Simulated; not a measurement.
A periodic cell of InAs (zinc blende) whose third vector is tilted, so that it holds one planar fault; atoms relaxed along the normal.

```
CELL_PARAMETERS angstrom
      6.18653     0.00000     0.00000
      0.00000     4.37453     0.00000
      0.00000     2.55181    17.49814
ATOMIC_POSITIONS crystal
  In 0.00000 0.45514 0.93404
  As 0.25000 0.97181 0.04832
  In 0.50000 0.46152 0.06596
  As 0.75000 0.94485 0.95168
  In 0.00000 0.89637 0.17765
  As 0.25000 0.82075 0.30728
  In 0.50000 0.31642 0.31470
  As 0.75000 0.39011 0.18838
  In 0.00000 0.74709 0.43355
  As 0.25000 0.67300 0.56058
  In 0.50000 0.16957 0.56645
  As 0.75000 0.24367 0.43942
  In 0.00000 0.60024 0.68530
  As 0.25000 0.52656 0.81162
  In 0.50000 0.02029 0.82235
  As 0.75000 0.09591 0.69272
```

k-points: Γ-centred 4×6×2 mesh; occupations: Fermi-Dirac, 0.050 eV; spin polarisation not allowed. No spin-orbit coupling.

Task: By how much is the crystal slipped, and what fault energy does PBE give against the unslipped cell?

Result: On the {110} plane the upper crystal moved by 7/12 of 1/2<110>, a shift of (0.00, 2.55) Å; the fault energy is 783 mJ/m² at the held height of the stack.
